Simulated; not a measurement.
Base system: KNbO3 in the cubic perovskite structure (space group Pm-3m, No. 221; a = 3.986 Å). Axes: x, y, z lie along the cube axes.

Now apply this change: the cell is compressed by 3.62 % along x with no lateral relaxation; the atoms relax in the strained cell.

Levels (PAW): PBEsol (420 eV, scalar-relativistic without spin-orbit coupling); r2SCAN (500 eV, without spin-orbit coupling); HSE06 (420 eV, no spin-orbit coupling).

One geometry, relaxed with PBEsol, under each level:

```json
[
 {"level": "PBEsol", "band gap": "1.55 eV", "lowest conduction level above the VBM at special points": "Γ 1.55 eV; X 1.70 eV; Z 1.71 eV; M 4.31 eV", "pressure": "8.15 GPa"},
 {"level": "r2SCAN", "band gap": "1.99 eV", "lowest conduction level above the VBM at special points": "Γ 1.99 eV; X 2.14 eV; Z 2.15 eV; M 4.69 eV", "pressure": "10.06 GPa"},
 {"level": "HSE06", "band gap": "2.88 eV", "lowest conduction level above the VBM at special points": "Γ 2.88 eV; X 3.03 eV; Z 3.05 eV", "pressure": "–"}
]
```

Single points use the geometry relaxed with PBEsol. Their cutoffs differ, which shifts pressures a little. HSE06 gaps are upper bounds (no full band path). No phonon test of stability was made. Many cubic perovskites are stable only at high temperature; tilts and polar distortions were not tested. This is not the structure that KNbO3 has at room temperature and ambient pressure. k-point labels follow each cell's own Brillouin zone.
